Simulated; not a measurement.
Take Mg2Si (space group Fm-3m, No. 225; a = 6.3644 Å) as the base.

(Cell as relaxed with PBE.)

Levels (PAW, earlier PAW set): PBE (420 eV, scalar-relativistic without spin-orbit coupling); r2SCAN (500 eV, no spin-orbit coupling).

Each level relaxes its own structure.

| base | PBE | r2SCAN |
|---|---|---|
| volume per atom | 21.48 Å³ | 21.23 Å³ |
| lattice parameter a | 636.4 pm | 634.0 pm |
| band gap | 0.22 eV | 0.45 eV |

Now apply this change: a hydrostatic pressure of 15 GPa.

```
quantity                            PBE  r2SCAN
-----------------------------  --------  ------
shortest interatomic distance  258.7 pm     ___
band gap                           zero     ___
```

**Question.** What does r2SCAN give?

**Answer.** 
- shortest interatomic distance, r2SCAN: 258.4 pm
- band gap, r2SCAN: 0.21 eV

PBE's shortest interatomic distance lies 0.22 pm above r2SCAN's (0.1 %); they disagree on the band gap. Neither level is exact; r2SCAN is the comparison here, not a measurement.

The mesh was chosen for an insulator and is coarse for the gapless case. Load acts through the strain it causes; cell and atoms are relaxed under it. Whether these cells are dynamically stable was not tested. Competing high-pressure phases were not computed. All final runs are without spin polarisation. A zero or small gap of Mg2Si and Mg2Si under pressure 15 GPa can be the functional's error rather than a property of the material.
